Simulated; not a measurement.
ZnTe under load (space group R3m), PBEsol with spin-orbit coupling, rigid bands. Condition of this run: uniaxial stress along [111] of -2 GPa (compression positive) (the target of the relaxation). Band gap 0.81 eV, N_c = 5.63e17 cm⁻³ and N_v = 4.64e18 cm⁻³ at 300 K, direction-averaged conductivity masses of 0.0835 mₑ (electrons) and 0.299 mₑ (holes). Take k_BT = 0.02585 eV.

### Question
What thermal injection velocity √(2k_BT/πm) limits a ballistic channel?

### Answer
1.86e7 cm/s for electrons and 9.84e6 cm/s for holes, a ratio of √(m_h/m_e) = 1.89, for dilute carriers and the direction-averaged masses. Under this load the holes are much heavier along [111] than across it, so their velocity depends on the channel's direction.

### Question
Find the intrinsic carrier density and the intrinsic Fermi level.

### Answer
n_i = √(N_c N_v) exp(−E_g/2k_BT) = 1.62e18 × exp(−15.67) = 2.5e11 cm⁻³. The level lies (k_BT/2) ln(N_v/N_c) = 27 meV from mid-gap (positive towards the conduction band). Each 0.1 eV added to the gap lowers n_i by a factor of 6.9.

Rigid bands with the computed gap, which PBEsol puts far too low, so the real n_i is many orders of magnitude smaller; masses take one relaxation time for all states.
